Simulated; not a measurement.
Functionals compared on monolayer 1T ZrS2, in the program (plane waves, PAW). The structure was relaxed with PBE; the other rows are single points on it. Cutoff 420 eV (500 eV for r2SCAN).

Slab: 3 atoms; k 12x12x1, smearing 0.025 eV, dipole-corrected; all atoms relaxed; start symmetry kept, larger cells not searched; no spin, no spin-orbit, no U. These notes are the PBE run's.

```tsv
functional	gap of the slab on its k-mesh (eV)	highest filled level below the top vacuum level (eV)	rough cost of the single point
PBE	1.20	6.47	–
LDA	1.08	6.63	around 14 core-seconds (rough)
PBEsol	1.13	6.47	very roughly 13 core-seconds
r2SCAN	1.53	6.80	roughly 20 core-seconds
```

The program is a quantum-chemistry and plane-wave code.
